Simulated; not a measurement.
Step by step: formation energy of CaBi2Se3 (R-3m) from the elements

Subject: the formation energy of CaBi2Se3 (R-3m) from the elements. Reaction: 3 Se (P3₁21) + 2 Bi (R-3m) + Ca (fcc) → CaBi2Se3 (R-3m). The sign is products less reactants. The value is per atom of the solid.

CaBi2Se3 (R-3m), 6 atoms in the cell; this is a structure built by hand that this text hasn't matched to a measured one; metallic (partly filled levels) with PBE. Conventional cell: a = b = 3.941 Å, c = 35.594 Å, α = β = 90.00°, γ = 120.00°.

The program with PAW potentials; structures come from PBE+D3(BJ) relaxations, nuclei static, no net charge. The program runs with its default PAW set. Other levels take these structures. The lattices are those relaxed with PBE+D3(BJ), so at other levels the solids can be strained, which adds to the spread. Spin-orbit coupling is left out.

Total energies of the cells in eV, at zero smearing width. They compare only within one column; the weights balance every element.

| cell | atoms | weight | r2SCAN+D4 | RPBE |
|---|---|---|---|---|
| CaBi2Se3 (R-3m) | 6 | +1 | -43083.36660 | -43074.43971 |
| Se (P3₁21) | 3 | −1 | -16434.67718 | -16425.12624 |
| Bi (R-3m) | 2 | −1 | -24822.39854 | -24824.16668 |
| Ca (fcc) | 1 | −1 | -1821.68896 | -1821.19189 |

r2SCAN+D4: (-43083.36660) − (-16434.67718) − (-24822.39854) − (-1821.68896) = -4.602 eV; dividing by 6 atoms gives -0.77 eV/atom.

RPBE: (-43074.43971) − (-16425.12624) − (-24824.16668) − (-1821.19189) = -3.955 eV; dividing by 6 atoms gives -0.66 eV/atom.

What follows from the r2SCAN+D4 value: A formula unit of CaBi2Se3 has 6 atoms, so it forms with -0.7670 × 6 = -4.602 eV, or -444.0 kJ/mol at 96.485 kJ/mol per eV.
